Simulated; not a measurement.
Start of a relaxation of (ZnTe)3/(CdSe)9 zinc blende (110) superlattice on GaSb (CdSe held in this type, which need not be the stable form) (the substrate's cell is 0.3 % off cubic on its mesh, so the two in-plane strains differ):

```yaml
crystal:
  lattice:
    - [4.39963, 0.00000, 0.00000]
    - [0.00000, 6.20110, 0.00000]
    - [0.00000, 0.00000, 26.27152]
  atoms:
    - { symbol: Zn, position: [0.00000, 0.00000, 0.00000] }
    - { symbol: Te, position: [0.50000, 0.25000, 0.00000] }
    - { symbol: Zn, position: [0.50000, 0.50000, 0.08282] }
    - { symbol: Te, position: [0.00000, 0.75000, 0.08282] }
    - { symbol: Zn, position: [0.00000, 0.00000, 0.16564] }
    - { symbol: Te, position: [0.50000, 0.25000, 0.16564] }
    - { symbol: Cd, position: [0.50000, 0.50000, 0.24880] }
    - { symbol: Se, position: [0.00000, 0.75000, 0.24880] }
    - { symbol: Cd, position: [0.00000, 0.00000, 0.33230] }
    - { symbol: Se, position: [0.50000, 0.25000, 0.33230] }
    - { symbol: Cd, position: [0.50000, 0.50000, 0.41581] }
    - { symbol: Se, position: [0.00000, 0.75000, 0.41581] }
    - { symbol: Cd, position: [0.00000, 0.00000, 0.49931] }
    - { symbol: Se, position: [0.50000, 0.25000, 0.49931] }
    - { symbol: Cd, position: [0.50000, 0.50000, 0.58282] }
    - { symbol: Se, position: [0.00000, 0.75000, 0.58282] }
    - { symbol: Cd, position: [0.00000, 0.00000, 0.66632] }
    - { symbol: Se, position: [0.50000, 0.25000, 0.66632] }
    - { symbol: Cd, position: [0.50000, 0.50000, 0.74983] }
    - { symbol: Se, position: [0.00000, 0.75000, 0.74983] }
    - { symbol: Cd, position: [0.00000, 0.00000, 0.83333] }
    - { symbol: Se, position: [0.50000, 0.25000, 0.83333] }
    - { symbol: Cd, position: [0.50000, 0.50000, 0.91684] }
    - { symbol: Se, position: [0.00000, 0.75000, 0.91684] }
```

These are PBE (plane waves to 420 eV, PAW) values and carry that method's errors. No spin–orbit coupling. Its k-point mesh 6×4×1, Fermi–Dirac width 0.01 eV.

Held fixed: cell quantities a, b, angles; free forces relaxed under 0.02 eV/Å.

### Question
What does it relax into, and how much energy is released?

### Answer
The energy falls by 0.297 eV, and the end has space group Pmm2, which the start had and the run cannot lower.

```yaml
crystal:
  lattice:
    - [4.39963, 0.00000, 0.00000]
    - [0.00000, 6.20110, 0.00000]
    - [0.00000, 0.00000, 26.18503]
  atoms:
    - { symbol: Zn, position: [0.00000, 0.97308, 0.99905] }
    - { symbol: Te, position: [0.50000, 0.22001, 0.00057] }
    - { symbol: Zn, position: [0.50000, 0.47240, 0.08282] }
    - { symbol: Te, position: [0.00000, 0.72112, 0.08282] }
    - { symbol: Zn, position: [0.00000, 0.97308, 0.16659] }
    - { symbol: Te, position: [0.50000, 0.22001, 0.16507] }
    - { symbol: Cd, position: [0.50000, 0.50844, 0.24967] }
    - { symbol: Se, position: [0.00000, 0.75863, 0.24727] }
    - { symbol: Cd, position: [0.00000, 0.01054, 0.33128] }
    - { symbol: Se, position: [0.50000, 0.25876, 0.33324] }
    - { symbol: Cd, position: [0.50000, 0.51091, 0.41642] }
    - { symbol: Se, position: [0.00000, 0.75976, 0.41525] }
    - { symbol: Cd, position: [0.00000, 0.00971, 0.49906] }
    - { symbol: Se, position: [0.50000, 0.25859, 0.49952] }
    - { symbol: Cd, position: [0.50000, 0.51036, 0.58282] }
    - { symbol: Se, position: [0.00000, 0.75925, 0.58282] }
    - { symbol: Cd, position: [0.00000, 0.00971, 0.66657] }
    - { symbol: Se, position: [0.50000, 0.25859, 0.66612] }
    - { symbol: Cd, position: [0.50000, 0.51091, 0.74921] }
    - { symbol: Se, position: [0.00000, 0.75976, 0.75039] }
    - { symbol: Cd, position: [0.00000, 0.01054, 0.83435] }
    - { symbol: Se, position: [0.50000, 0.25876, 0.83240] }
    - { symbol: Cd, position: [0.50000, 0.50844, 0.91597] }
    - { symbol: Se, position: [0.00000, 0.75863, 0.91836] }
```
